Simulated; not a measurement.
CuCl (F-43m): band-edge transport data

Given:

```yaml
crystal:
  lattice:
    - [0.00000, 2.64498, 2.64498]
    - [2.64498, 0.00000, 2.64498]
    - [2.64498, 2.64498, 0.00000]
  atoms:
    - { symbol: Cu, position: [0.00000, 0.00000, 0.00000] }
    - { symbol: Cl, position: [0.25000, 0.25000, 0.25000] }
```

Computed with r2SCAN, rigid bands (plane waves, PAW, scalar-relativistic). Condition of this run: functional r2SCAN on the same cell. Cell: cell and atoms relaxed with PBEsol.

The band gap is 1.06 eV and the electron conductivity mass (300 K, dilute) is 0.29 mₑ. The effective density of states N_c (300 K) is 3.8e18 cm⁻³. The density-of-states mass, electrons is 0.28 mₑ and the Seebeck coefficient, n-type 1e19 cm⁻³, 300 K is -150 μV/K. The best n-type power factor at 300 K for τ = 10 fs (best axis; densities from 1e16 to 1e21 cm⁻³ tried, whether or not they can be reached) comes out as 2.1 μW/(cm·K²) at 1e19 cm⁻³.

Rigid bands; masses and Seebeck coefficients take one relaxation time τ for all states and one kind of carrier; polarons and phonon drag are left out. Spin-orbit coupling is left out. Geometry: cell and atoms relaxed with PBEsol.
